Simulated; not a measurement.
Worked calculations on one periodic cell of amorphous In₂₄Al₆Zn₉O₅₄: In24Al6Zn9O54, 93 atoms, volume 1170.2 Å³, made by a melt-quench on the CHGNet potential and relaxed with DFT. O atoms were pushed apart under 1.9 Å during the dynamics, to hinder bonds among them. It is a model cell: composition and starting density were chosen by hand, and all elements were melted together. Method: PBE, scalar-relativistic without spin-orbit coupling (plane waves to 420 eV, PAW). Sampling: a 2×2×2 Γ-centred mesh; Fermi-Dirac width 0.02 eV; no spin polarisation. Its volume was held where the quench left it, its shape was free, and it stands at a mean pressure of 3.8 GPa with stress components up to 3.9 GPa; the relaxation ran on the zone centre alone. Its density went from a set 6.20 to 6.20 g/cm³. The cell is small and was quenched far faster than a real film, so it is one sample of the glass.

Q: Count formal charges (In +3, Al +3, Zn +2, O -2). What does the count lead one to expect at the Fermi level, and what does the calculation give?

A: 24 × (+3) + 6 × (+3) + 9 × (+2) + 54 × (-2) = 0. The charges balance, so the anion-derived valence states can be full and a gap can open. On this mesh the highest filled and lowest empty level lie 0.59 eV apart, the PBE gap of this cell, with a localised state at one edge or both.

The cell was scaled and its atoms relaxed again at each volume (the zone centre alone): 1100.0 Å³, 7.80 GPa; 1135.1 Å³, 6.51 GPa; 1170.2 Å³, 3.66 GPa.

Q: Estimate the bulk modulus over this range from B = −dP/d ln V.

A: Between the ends: −(3.66 − 7.80) / ln(1170.2/1100.0) = 67 GPa, a mean over the range at 0 K with the atoms relaxed. It isn't a purely elastic modulus: on compression the pressure rises much less over the second step than over the first, because the atoms settled into another arrangement there. That rearrangement lowers the mean.
